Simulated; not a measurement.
The parent structure is Rh in the fcc (Cu type) structure (space group Fm-3m, No. 225; a = 3.832 Å; relaxed with 0.1 eV smearing). Axes: x, y, z lie along the cube axes.

The values are results of PBE, scalar-relativistic without spin-orbit coupling, not measurements.

One thing is altered: a pure shear with ε_xy = ε_yx = 0.0200; the atoms relax in the strained cell.

Question: Predict the stress tensor and what it implies for the stiffness.

Answer: Stress of the strained cell less that of the base (GPa, compression positive):
```
    0.8    -7.3     0.0
   -7.3     0.8     0.0
    0.0     0.0     0.0
```

Then −Δσ/γ with γ = 2ε = 0.0400 gives secant stiffness values (nonlinear terms included at this strain): C66 ≈ 182 GPa.

As a check, the harmonic strain energy −½ V₀ Δσ:ε is 13 meV/atom; the computed energy rise is 13 meV/atom.

No phonon test of stability was made. All final runs are without spin polarisation.
